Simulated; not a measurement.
**A computed series for InP: response to strain**

Take InP in the zinc blende structure (space group F-43m, No. 216; a = 5.9598 Å) as the base. Axes: x, y, z lie along the cube axes.

Strains are applied to the cell and any free atomic positions relax; under biaxial strain the out-of-plane vector relaxes too; under stress the whole cell relaxes.

Levels (PAW, earlier PAW set): PBE (420 eV, no SOC); r2SCAN (500 eV, without spin-orbit coupling).

The base cell above is that of PBE; each level relaxes its own structures.

| case | shift of the gap caused by the change, PBE | shift of the gap caused by the change, r2SCAN |
|---|---|---|
| biaxial strain −0.79 %, plane normal [001], relaxed out of plane | +0.01 eV | +0.01 eV |
| biaxial strain +0.48 %, plane normal [111], relaxed out of plane | -0.07 eV | -0.07 eV |
| uniaxial strain ε_xx = −3.90 % | +0.09 eV | +0.10 eV |
| uniaxial stress, 5 GPa compression along z | -0.34 eV | -0.31 eV |
| uniaxial stress, 3 GPa tension along x | -0.22 eV | -0.21 eV |

The two levels differ by at most about 0.03 eV. They put the cases in the same order.

Beyond what the load breaks, stability against distortions was not tested. The zero or small gap of InP under uniaxial stress, 5 GPa compression along z and InP under uniaxial stress, 3 GPa tension along x can change with the level of theory.
